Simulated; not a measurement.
A structure of fcc Pt (1 1 1) on alpha quartz (0 0 1) (film strained to the substrate, faces as cut) off equilibrium:

```yaml
crystal:
  lattice:
    - [5.02113, 0.00000, 0.03821]
    - [-2.51056, 4.34842, 0.07825]
    - [-2.10125, 1.67598, 25.22190]
  atoms:
    - { symbol: Si, position: [0.14711, 0.53437, 0.07346] }
    - { symbol: Si, position: [0.63897, 0.50083, 0.21923] }
    - { symbol: Si, position: [0.60725, 0.02989, 0.14540] }
    - { symbol: O, position: [0.40347, 0.49409, 0.04638] }
    - { symbol: O, position: [0.69765, 0.83079, 0.19075] }
    - { symbol: O, position: [0.89224, 0.21803, 0.10521] }
    - { symbol: O, position: [0.94582, 0.61949, 0.02446] }
    - { symbol: O, position: [0.53815, 0.26061, 0.17424] }
    - { symbol: O, position: [0.29394, 0.81032, 0.11304] }
    - { symbol: Si, position: [0.12721, 0.41967, 0.29296] }
    - { symbol: Si, position: [0.65715, 0.37843, 0.44082] }
    - { symbol: Si, position: [0.62036, 0.90061, 0.36657] }
    - { symbol: O, position: [0.36955, 0.36863, 0.26260] }
    - { symbol: O, position: [0.72487, 0.70950, 0.41075] }
    - { symbol: O, position: [0.88365, 0.08737, 0.32190] }
    - { symbol: O, position: [0.95449, 0.54904, 0.24953] }
    - { symbol: O, position: [0.56729, 0.14128, 0.39528] }
    - { symbol: O, position: [0.30140, 0.66720, 0.33694] }
    - { symbol: Si, position: [0.12881, 0.27558, 0.51364] }
    - { symbol: Si, position: [0.63924, 0.73434, 0.58746] }
    - { symbol: O, position: [0.36762, 0.23537, 0.47992] }
    - { symbol: O, position: [0.82431, 0.57812, 0.62186] }
    - { symbol: O, position: [0.85762, 0.94247, 0.53708] }
    - { symbol: O, position: [0.97041, 0.43674, 0.47324] }
    - { symbol: O, position: [0.56328, 0.94189, 0.62255] }
    - { symbol: O, position: [0.31236, 0.47873, 0.56267] }
    - { symbol: Pt, position: [0.13704, 0.13944, 0.70520] }
    - { symbol: Pt, position: [0.79060, 0.49704, 0.70116] }
    - { symbol: Pt, position: [0.44839, 0.79921, 0.69945] }
    - { symbol: Pt, position: [0.48683, 0.09744, 0.78811] }
    - { symbol: Pt, position: [0.14652, 0.43632, 0.78764] }
    - { symbol: Pt, position: [0.80756, 0.75828, 0.78974] }
    - { symbol: Pt, position: [0.79692, 0.02157, 0.87869] }
    - { symbol: Pt, position: [0.46287, 0.35430, 0.87731] }
    - { symbol: Pt, position: [0.13362, 0.68985, 0.87709] }
    - { symbol: Pt, position: [0.17126, 0.99256, 0.96547] }
    - { symbol: Pt, position: [0.80374, 0.27929, 0.96493] }
    - { symbol: Pt, position: [0.44613, 0.62609, 0.96448] }
```

Computed with PBE (plane waves to 420 eV, PAW). No spin–orbit coupling; the runs are not spin-polarised. Its k-point mesh 7×7×1, Fermi–Dirac width 0.05 eV.

Question: What forces act on the atoms (eV/Å, in the order given), and what is the pressure?

Answer: 
| atom | Fx | Fy | Fz |
|---|---|---|---|
| Si1 | -0.817 | 0.125 | 0.194 |
| Si2 | 0.035 | 0.040 | 0.365 |
| Si3 | -0.020 | 0.023 | 0.364 |
| O4 | 0.291 | 0.156 | -0.992 |
| O5 | -0.036 | 0.122 | -0.155 |
| O6 | 0.194 | 0.120 | -0.163 |
| O7 | 0.369 | 0.038 | -0.144 |
| O8 | -0.040 | -0.043 | -0.182 |
| O9 | 0.017 | -0.207 | -0.151 |
| Si10 | 0.021 | -0.040 | 0.079 |
| Si11 | -0.007 | 0.034 | -0.421 |
| Si12 | -0.034 | -0.015 | -0.197 |
| O13 | 0.089 | -0.034 | -0.099 |
| O14 | 0.076 | -0.008 | 0.163 |
| O15 | 0.014 | -0.054 | 0.036 |
| O16 | -0.021 | 0.047 | -0.104 |
| O17 | -0.077 | 0.064 | 0.149 |
| O18 | -0.034 | 0.010 | 0.032 |
| Si19 | 0.066 | 0.061 | -0.391 |
| Si20 | 0.019 | -0.010 | -0.607 |
| O21 | -0.073 | -0.094 | 0.184 |
| O22 | -0.078 | -0.141 | 0.803 |
| O23 | -0.199 | -0.299 | 0.286 |
| O24 | 0.107 | 0.003 | 0.219 |
| O25 | -0.208 | -0.112 | 0.728 |
| O26 | 0.038 | 0.091 | 0.172 |
| Pt27 | -0.137 | 0.227 | -0.192 |
| Pt28 | 0.353 | -0.262 | -0.826 |
| Pt29 | 0.364 | 0.349 | -0.470 |
| Pt30 | 0.056 | -0.123 | 0.421 |
| Pt31 | -0.165 | -0.061 | 0.334 |
| Pt32 | -0.286 | -0.044 | 0.459 |
| Pt33 | -0.091 | -0.086 | -0.096 |
| Pt34 | -0.079 | 0.102 | -0.144 |
| Pt35 | -0.065 | 0.177 | -0.731 |
| Pt36 | -0.035 | -0.472 | 0.006 |
| Pt37 | 0.093 | 0.412 | 0.145 |
| Pt38 | 0.300 | -0.094 | 0.925 |

Pressure: -2.27 GPa.
